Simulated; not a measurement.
Output of an unnamed-code run (abridged):

```
WARN dft: RAYON_NUM_THREADS=1 ignored (pool sized by the plan → 1); use --threads N
Pseudopotentials: kind: paw
Pseudopotential: Fe, paw, valence charge 16
Pseudopotential: Pt, paw, valence charge 18
Crystal: 4 atoms, lattice volume = 51.983 Å³
Basis set: ecut = 420 eV, 1021 PW (Γ)
Bands: 48, of which v1, the nominal top of the filled ones, is band 33 counted from 1 (32 counted from 0)
Symmetry: 8 space group operations
Space group: P4mm (ITA 99), of the structure as read, at distance tolerance 3.7e-5 Å
Magnetic group: BNS 99.163 (UNI 823), of the structure as read, at distance tolerance 3.7e-5 Å
k-points: 40 of 343 (time reversal used)
PAW frozen core: Fe, regenerated for the run's functional, and the local potential with it
PAW frozen core: Pt, regenerated for the run's functional, and the local potential with it
Initial density: superposition of atomic densities (chi_scale 0.1, normalization cell)
Starting moments: Σ|m| = 13 μB on 4 of 4 sites
Initial wavefunctions: pseudopotential atomic-orbital guess
Eigensolver: davidson
Functional: x = slater, c = lda
SCF iter   1: F=—  HF=-25505.381079 eV  |F-HF|=—  |Δ(HF+E_count)|=         —  Δρ=1.56e-1 (↑1.56e-1 ↓9.04e-2)  dr2=5.36e0  dr2_m=6.43e0  M=7.628 μB ∫|m|=7.721 μB  β_m=0.30  ethr=3.10e-3  ⟨swp⟩=7.0  Hψ=13298  notcnv=0  defer=3
Mixer restart at iter 1: flushing history
all-band conjugate gradients solve this SCF's bands
preconditioner: auto → Kerker (q_TF=auto, 2.839 Å⁻¹)
spin=Collinear: Kerker preconditioning applied to the charge; magnetization (m = ρ↑ − ρ↓) channel mixes plain (no charge-response kernel on spin).
SCF iter   2: F=—  HF=-25503.982574 eV  |F-HF|=—  |Δ(HF+E_count)|=    1.40e0  Δρ=7.76e-2 (↑7.76e-2 ↓6.30e-2)  dr2=2.40e0  dr2_m=2.00e0  M=8.084 μB ∫|m|=8.209 μB  β_m=0.48  ethr=3.10e-3  ⟨swp⟩=2.3  Hψ=5695  notcnv=0  defer=303
SCF iter   3: F=—  HF=-25504.573701 eV  |F-HF|=—  |Δ(HF+E_count)|=   5.91e-1  Δρ=3.15e-2 (↑3.15e-2 ↓2.73e-2)  dr2=3.90e-1  dr2_m=3.59e-1  M=7.894 μB ∫|m|=8.093 μB  β_m=0.55  ethr=3.10e-3  ⟨swp⟩=2.1  Hψ=5919  notcnv=0  defer=303
SCF iter   4: F=—  HF=-25504.647917 eV  |F-HF|=—  |Δ(HF+E_count)|=   7.42e-2  Δρ=6.81e-3 (↑6.81e-3 ↓6.49e-3)  dr2=9.08e-2  dr2_m=1.18e-3  M=7.895 μB ∫|m|=8.141 μB  β_m=0.78  ethr=5.91e-4  ⟨swp⟩=2.0  Hψ=6323  notcnv=0  defer=317
SCF iter   5: F=—  HF=-25504.664250 eV  |F-HF|=—  |Δ(HF+E_count)|=   1.63e-2  Δρ=4.37e-3 (↑2.45e-3 ↓4.37e-3)  dr2=1.62e-2  dr2_m=7.11e-4  M=7.913 μB ∫|m|=8.162 μB  β_m=0.83  ethr=1.38e-4  ⟨swp⟩=2.0  Hψ=6683  notcnv=0  defer=317
SCF iter   6: F=—  HF=-25504.666018 eV  |F-HF|=—  |Δ(HF+E_count)|=   1.77e-3  Δρ=6.73e-4 (↑6.57e-4 ↓6.73e-4)  dr2=9.23e-4  dr2_m=1.32e-5  M=7.944 μB ∫|m|=8.195 μB  β_m=0.90  ethr=2.45e-5  ⟨swp⟩=2.0  Hψ=5652  notcnv=0  defer=323
SCF iter   7: F=—  HF=-25504.666534 eV  |F-HF|=—  |Δ(HF+E_count)|=   5.16e-4  Δρ=6.50e-4 (↑5.45e-4 ↓6.50e-4)  dr2=5.07e-4  dr2_m=2.35e-5  M=7.948 μB ∫|m|=8.200 μB  β_m=0.74  ethr=1.40e-6  ⟨swp⟩=2.0  Hψ=5808  notcnv=0  defer=329
SCF iter   8: F=—  HF=-25504.666481 eV  |F-HF|=—  |Δ(HF+E_count)|=   5.27e-5  Δρ=3.44e-4 (↑1.69e-4 ↓3.44e-4)  dr2=5.44e-5  dr2_m=1.99e-5  M=7.948 μB ∫|m|=8.199 μB  β_m=0.87  ethr=7.68e-7  ⟨swp⟩=2.2  Hψ=5093  notcnv=0  defer=329
SCF iter   9: F=—  HF=-25504.666495 eV  |F-HF|=—  |Δ(HF+E_count)|=   1.45e-5  Δρ=1.27e-4 (↑5.43e-5 ↓1.27e-4)  dr2=1.77e-5  dr2_m=9.83e-7  M=7.946 μB ∫|m|=8.198 μB  β_m=0.93  ethr=8.24e-8  ⟨swp⟩=2.0  Hψ=4585  notcnv=0  defer=328
SCF iter  10: F=—  HF=-25504.666493 eV  |F-HF|=—  |Δ(HF+E_count)|=   2.08e-6  Δρ=2.76e-5 (↑2.44e-5 ↓2.76e-5)  dr2=8.14e-7  dr2_m=5.44e-8  M=7.945 μB ∫|m|=8.197 μB  β_m=0.97  ethr=2.68e-8  ⟨swp⟩=2.0  Hψ=4593  notcnv=0  defer=327
SCF iter  11: F=—  HF=-25504.666493 eV  |F-HF|=—  |Δ(HF+E_count)|=   1.31e-7  Δρ=1.93e-5 (↑7.48e-6 ↓1.93e-5)  dr2=3.44e-7  dr2_m=2.36e-8  M=7.946 μB ∫|m|=8.197 μB  β_m=0.98  ethr=1.23e-9  ⟨swp⟩=2.0  Hψ=4725  notcnv=0  defer=327
SCF iter  12: F=—  HF=-25504.666493 eV  |F-HF|=—  |Δ(HF+E_count)|=   1.49e-8  Δρ=3.63e-6 (↑2.13e-6 ↓3.63e-6)  dr2=8.37e-9  dr2_m=1.16e-9  M=7.946 μB ∫|m|=8.197 μB  β_m=0.94  ethr=5.21e-10  ⟨swp⟩=1.9  Hψ=4483  notcnv=0  defer=327
SCF iter  13: F=—  HF=-25504.666493 eV  |F-HF|=—  |Δ(HF+E_count)|=   4.50e-9  Δρ=3.96e-6 (↑9.79e-7 ↓3.96e-6)  dr2=1.01e-8  dr2_m=1.23e-9  M=7.946 μB ∫|m|=8.197 μB  β_m=0.97  ethr=1.27e-11  ⟨swp⟩=2.1  Hψ=4858  notcnv=0  defer=327
SCF iter  14: F=-25504.666493 eV  HF=-25504.666493 eV  |F-HF|=5.49e-9  |Δ(HF+E_count)|=   1.57e-9  Δρ=2.36e-6 (↑8.17e-7 ↓2.36e-6)  dr2=5.81e-9  dr2_m=3.29e-10  M=7.946 μB ∫|m|=8.197 μB  ethr=1.27e-11  ⟨swp⟩=7.4  Hψ=13826  notcnv=0
SCF 1 converged in 14 iterations: F = -25504.666493 eV  dr2 = 5.81e-9
SCF converged after 14 iterations
Magnetization: 7.9457 μB (36.9728 up, 29.0272 down)
Absolute magnetization: 8.1986 μB (∫|ρ↑−ρ↓|, with the PAW one-centre terms)
Spin contamination: 0.1467 ħ² per cell (⟨S²⟩ above its minimum at these occupations)
Per-site moments (μB): [2.557629972743921, 2.5599524442549675, 2.5599524442549675, 0.32996006156364827]
Free energy (F): -25504.666493 eV
Harris-Foulkes:  -25504.666493 eV  (|F-HF|=5.49e-9)
Internal energy: -25504.508971 eV  (E = F + TS)
E sigma→0 (E₀):  -25504.587732 eV
Entropy (-TS):   -0.157522 eV (-39.381 meV/atom)
Fermi energy:    18.521499 eV
--- Per-component energies (eV) ---
  E_band       = -844.771689
  E_kinetic    = 1682.727552
  E_local      = -7979.329026  (includes V_loc(G=0)·N_el)
  E_nonlocal   = 880.995147
  E_hartree    = 3260.110021
  E_xc         = -609.123201
  E_vxc        = -754.016609  (∫ρ·V_xc dr)
  E_paw        = -13097.426476  (= ΣΔE_a)
  E_vpaw       = -1195.370056  (= ΣTr[D̂ρ^β])
  E_aug_tail   = 0.002220  (compensation charges beyond the density's cutoff)
  E_ewald      = -9644.133686
  E_core_change = 1.668476  (= ΣΔE_core)
  E_smearing   = -0.157522  (= −TS)
  E_closure    = -0.000000  (closes the sum)
  Σ components = -25504.666493   (vs F -25504.666493, Δ=0.00e0)
--- Forces (eV/Å), atoms counted from 1 ---
  atom   1  Fe    -0.19238846     0.00000000     0.00000000
  atom   2  Fe     0.12769308    -0.00000000     0.00000000
  atom   3  Fe     0.12769308     0.00000000     0.00000000
  atom   4  Pt    -0.06299023    -0.00000000     0.00000000
  max |Σ_I F_I| component: 7.47e-6 eV/Å
--- Stress (GPa, compression-positive) ---
      -16.975265      -0.000000       0.000000
       -0.000000     -16.949701       0.000000
        0.000000       0.000000     -16.949701
  P = ⅓ Tr σ = -16.9582 GPa (-169.582 kbar)
  The stress holds the Pulay correction. Without it, at fixed plane waves, as pw.x and ABINIT print it: P = -17.0768 GPa
--- Band table (eV; the first three rows and the last of 80) ---
  k-point 0 ↑: bands = ["-80.2554", "-68.9393", "-68.8981", "-68.8953", "-35.4561", "-35.4556", "-35.4556", "-35.3680", "-35.3664", "-35.3664", "-35.2115", "-35.2115", "-35.2101", "-34.3512", "-34.3509", "-34.3509", "9.4496", "12.5291", "12.5305", [...]
  k-point 1 ↑: bands = ["-80.2554", "-68.9374", "-68.8996", "-68.8956", "-35.4505", "-35.4494", "-35.4460", "-35.3709", "-35.3680", "-35.3653", "-35.2197", "-35.2142", "-35.2109", "-34.3564", "-34.3533", "-34.3531", "9.7068", "12.6566", "12.6733", [...]
  k-point 2 ↑: bands = ["-80.2553", "-68.9323", "-68.9045", "-68.8958", "-35.4343", "-35.4326", "-35.4228", "-35.3774", "-35.3745", "-35.3652", "-35.2371", "-35.2202", "-35.2164", "-34.3688", "-34.3581", "-34.3578", "10.4299", "12.9599", "12.9773", [...]
  k-point 39 ↓: bands = ["-80.0502", "-66.0575", "-66.0552", "-66.0540", "-34.1654", "-34.1651", "-34.1625", "-32.6777", "-32.6608", "-32.6581", "-32.6581", "-32.5225", "-32.5210", "-32.5199", "-32.4332", "-32.4316", "13.2955", "13.3863", "13.3868", [...]
```

The structure:

```
CELL_PARAMETERS angstrom
      3.73210     0.00000     0.00000
      0.00000     3.73210     0.00000
      0.00000     0.00000     3.73210
ATOMIC_POSITIONS crystal
  Fe 0.01340 0.50000 0.50000
  Fe 0.50000 0.00000 0.50000
  Fe 0.50000 0.50000 0.00000
  Pt 0.00000 0.00000 0.00000
```
Moments meant for the start (each program seeds them in its own way; μB, in the order of the atoms Fe Fe Fe Pt): 4.0 4.0 4.0 1.0.

Problem. Reconstruct the input of this run.

Solution. Other spellings and defaults could give the same log, and not every line can be read from it. The input that was run (DFT, LDA (PW92), plane waves, default PAW files made with PBE):

Unnamed-code input:
```yaml
# Fe3Pt
crystal:
  lattice:
    - [3.73209600, 0.00000000, 0.00000000]
    - [0.00000000, 3.73209600, 0.00000000]
    - [0.00000000, 0.00000000, 3.73209600]
  atoms:
    - { symbol: Fe, position: [0.01339700, 0.50000000, 0.50000000], spin: 4.0 }
    - { symbol: Fe, position: [0.50000000, 0.00000000, 0.50000000], spin: 4.0 }
    - { symbol: Fe, position: [0.50000000, 0.50000000, 0.00000000], spin: 4.0 }
    - { symbol: Pt, position: [0.00000000, 0.00000000, 0.00000000], spin: 1.0 }
basis:
  ecutwfc: 420.0 eV
kpoints:
  mp_grid:
    grid: [7, 7, 7]
hamiltonian:
  xc: lda
  pseudopotentials:
    kind: paw
magnetization:
  spin_polarized: true
scf:
  occupations:
    method: fermi_dirac
    width: 0.1 eV
output:
  forces: true
  eigenvalues: true
  stress: true
```

The starting cell comes from a database of computed structures (which also holds hypothetical and non-ambient phases and stackings), without a prior relaxation at this level. Its lattice was rescaled by up to half a per cent. One atom was moved a little off its site on purpose. Spin-orbit coupling is off. The magnetic order is the one reached from the typed start; others were not searched systematically. With a pressure of about -17 GPa the cell is away from its equilibrium volume at this level. The unnamed code's pressure includes its estimate of the finite-basis (Pulay) stress.

The unnamed code is a first-principles code.
